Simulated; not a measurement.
## KCl: response to strain

The parent structure is KCl in the rock salt structure (space group Fm-3m, No. 225; a = 6.243 Å). Axes: x, y, z lie along the cube axes.

Strains are applied to the cell and any free atomic positions relax; under biaxial strain the out-of-plane vector relaxes too.

The values are results of plane-wave PAW DFT at the PBEsol level (unnamed code 420 eV), without spin-orbit coupling, not measurements.

```json
[
 {"biaxial strain, plane normal [001], relaxed out of plane (%)": "0", "out-of-plane strain (%)": "0.00"},
 {"biaxial strain, plane normal [001], relaxed out of plane (%)": "0.5", "out-of-plane strain (%)": "-0.12"},
 {"biaxial strain, plane normal [001], relaxed out of plane (%)": "1", "out-of-plane strain (%)": "-0.26"},
 {"biaxial strain, plane normal [001], relaxed out of plane (%)": "1.5", "out-of-plane strain (%)": "?"},
 {"biaxial strain, plane normal [001], relaxed out of plane (%)": "2", "out-of-plane strain (%)": "-0.54"},
 {"biaxial strain, plane normal [001], relaxed out of plane (%)": "2.5", "out-of-plane strain (%)": "-0.68"},
 {"biaxial strain, plane normal [001], relaxed out of plane (%)": "3", "out-of-plane strain (%)": "-0.82"}
]
```

Problem. Fit ε⊥ = −νε + γε² (strains in %) to the rows shown and predict the withheld row.

Solution. Least squares on the printed values gives ν = 0.25 (the biaxial Poisson response) and γ = -0.007 (largest residual 0.01 %); this predicts -0.40 %, and the run gives -0.40 %, in agreement.

No phonon test of stability was made.
